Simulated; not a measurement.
**Response to strain in WC**

Consider WC (space group P-6m2, No. 187; relaxed with 0.1 eV smearing).

```
CELL_PARAMETERS angstrom
      2.92257     0.00000     0.00000
     -1.46128     2.53102     0.00000
      0.00000     0.00000     2.84637
ATOMIC_POSITIONS crystal
  W  0.00000 0.00000 0.00000
  C  0.66667 0.33333 0.50000
```

Cartesian axes are those of the cell as printed.

Strains are applied to the cell and any free atomic positions relax; under biaxial strain the out-of-plane vector relaxes too.

The values are results of PBE (PAW; 420 eV plane waves; spin-orbit coupling left out), earlier PAW set, not measurements.

Notes on the quantities. pressure: mean of the normal stresses, compression positive.

```csv
change,pressure,volume per atom
base,0.0 GPa,10.53 Å³
"biaxial strain −2.09 %, plane normal [001], relaxed out of plane",13.2 GPa,10.17 Å³
"biaxial strain −1.61 %, plane normal [001], relaxed out of plane",(withheld),(withheld)
"biaxial strain −0.91 %, plane normal [001], relaxed out of plane",5.5 GPa,10.37 Å³
"biaxial strain −0.86 %, plane normal [001], relaxed out of plane",5.2 GPa,10.38 Å³
"biaxial strain +0.79 %, plane normal [001], relaxed out of plane",-4.4 GPa,(withheld)
isotropic strain +1.33 %,(withheld),10.95 Å³
isotropic strain +2.09 %,-21.0 GPa,11.20 Å³
uniaxial strain ε_yy = −3.01 %,12.1 GPa,10.21 Å³
tensor shear ε_xy = +2.23 %,0.4 GPa,10.52 Å³
```

What belongs in the blanks?


- biaxial strain −1.61 %, plane normal [001], relaxed out of plane, pressure: 10.0 GPa
- biaxial strain −1.61 %, plane normal [001], relaxed out of plane, volume per atom: 10.25 Å³
- biaxial strain +0.79 %, plane normal [001], relaxed out of plane, volume per atom: 10.66 Å³
- isotropic strain +1.33 %, pressure: -14.1 GPa

Stability against distortions was not tested. The final runs are not spin-polarised.
